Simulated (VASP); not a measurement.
SnTe: energy against volume

SnTe (rock salt, Fm-3m, 31.034 Å³/atom and stress up to 0.10 GPa in the relaxed cell, cube axes along x, y and z) under an equal strain ε along all three axes. PBEsol in VASP (plane waves, PAW), 480 eV, 8×8×8 Γ-centred mesh, Gaussian smearing 0.05 eV; ions are relaxed, or left where forces stay under 0.02 eV/Å, within the symmetry of each cell.

Here V stands for volume and E for E less E0.

| volume (Å³/atom) | E less E0 (meV/atom) | pressure (GPa) |
|---|---|---|
| 29.209 | 19.43 | 3.45 |
| 29.659 | 11.01 | 2.52 |
| 30.113 | 5.05 | 1.66 |
| 30.571 | 1.41 | 0.85 |
| 31.034 | 0.00 | 0.10 |
| 31.502 | 0.69 | -0.60 |
| 31.975 | 3.39 | -1.24 |
| 32.452 | 7.94 | -1.82 |
| 32.934 | 14.20 | -2.36 |
| 33.912 | ? | ? |

Fit E of the 9 rows that show it with the third-order Birch-Murnaghan form, a cubic in V^(-2/3). With u = V^(-2/3) - 0.1013, the rows have u = 0.0041360, 0.0030668, 0.0020151, 0.0009807, -0.0000392, -0.0010446, -0.0020357, -0.0030108, -0.0039722. Least squares gives E = 0.031 + 414.4·u + 1018680·u² + 3837567·u³. Residuals (row less fit): -0.013, 0.016, 0.016, -0.011, -0.016, -0.015, 0.013, 0.027, -0.018; standard error 0.022 (degrees of freedom: 5). Its minimum lies at u = -0.0002036, so V0 = (0.1010964)^(-3/2) = 31.11. There d²E/du² = 2033000 and d³E/du³ = 2.303e7, so B0 = (4/9) × 31.11^(-7/3) × 2033000 × 0.160218 = 47.6 GPa (the last factor turns the table's units into GPa).

Problem. Estimate the missing E (V = 33.912); what did the run itself give?

Solution. u = -0.0058525, so E = 0.031 + 414.4 × (-0.0058525) + 1018680 × (-0.0058525)² + 3837567 × (-0.0058525)³ = 31.728 meV/atom. The calculation gives 31.47 meV/atom, 0.258 meV/atom below the prediction (0.8 % of the range of E in the table). The row lies outside the fitted rows, so this is an extrapolation. From the scatter of the fitted rows alone, a prediction at this place has a standard error of 0.091 meV/atom, so the miss is 2.8 times that.

This level leaves no gap over 0.05 eV at strain 1.50, 2.00 %. Spin-orbit coupling is left out, which can shift these values for the heavy elements here. Other structures, which can take over under pressure, weren't tried. The same form fitted to the pressure column gives B0' = 4.8. SnTe stands in this structure, which distorts at low temperature. Rows are the converged runs of the series near zero and its far end; series whose fitted rows scatter by over a few per cent of the range, as at a crossing or softening among them, aren't shown in this form.
